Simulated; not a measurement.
(BaS)2/(BaSe)4 rock salt (110) superlattice on BaSe

A (110) superlattice of 2 layers of BaS and 4 of BaSe (both in the rock salt type), in-plane lattice that of BaSe; the cell holds Ba6S2Se4.

Calculation: PBE (plane waves to 420 eV, PAW). No spin–orbit coupling; PBE gaps are too small against experiment. Its k-point mesh 5×4×2, Fermi–Dirac width 0.01 eV.

| Quantity | Value |
|---|---|
| period | 13.85 Å |
| in-plane lattice vector | 4.707 Å |
| PBE gap of the superlattice over the mesh and listed points off it | 2.08 eV |

```
CELL_PARAMETERS angstrom
      4.70745     0.00000     0.00000
      0.00000     6.65740     0.00000
      0.00000     0.00000    13.85198
ATOMIC_POSITIONS crystal
  Ba 0.00000 0.00000 0.00287
  S  0.00000 0.50000 0.99869
  Ba 0.50000 0.50000 0.15745
  S  0.50000 0.00000 0.16163
  Ba 0.00000 0.00000 0.32348
  Se 0.00000 0.50000 0.32629
  Ba 0.50000 0.50000 0.49629
  Se 0.50000 0.00000 0.49431
  Ba 0.00000 0.00000 0.66403
  Se 0.00000 0.50000 0.66600
  Ba 0.50000 0.50000 0.83684
  Se 0.50000 0.00000 0.83403
```
